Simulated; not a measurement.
System: NiAs-type NiAs. Method: BLYP (plane waves, PAW).

Settings: plane-wave cutoff 520 eV, 18×18×12 k mesh (along the axes of the cell as run), Fermi–Dirac smearing 0.05 eV, no spin polarisation, scalar-relativistic PAW data made under PBE.

Cell (relaxed at this level):

```xyz
4
Lattice="1.8596 -3.2209 0.0000 1.8596 3.2209 0.0000 0.0000 0.0000 5.1855" Properties=species:S:1:pos:R:3 pbc="T T T"
Ni     0.0000     0.0000     2.5927
Ni     0.0000     0.0000     0.0000
As     1.8596     1.0736     1.2964
As     1.8596    -1.0736     3.8891
```

**Question.** Give the computed bulk modulus B0 and pressure derivative B′ of the bulk modulus.

**Answer.** 
bulk modulus B0: 109 GPa
pressure derivative B′ of the bulk modulus: 4.7

The run finds no gap.

Note: the bulk modulus comes from volumes at which shape and atoms were relaxed.

Computed values are for the static lattice.

The program is a first-principles code.
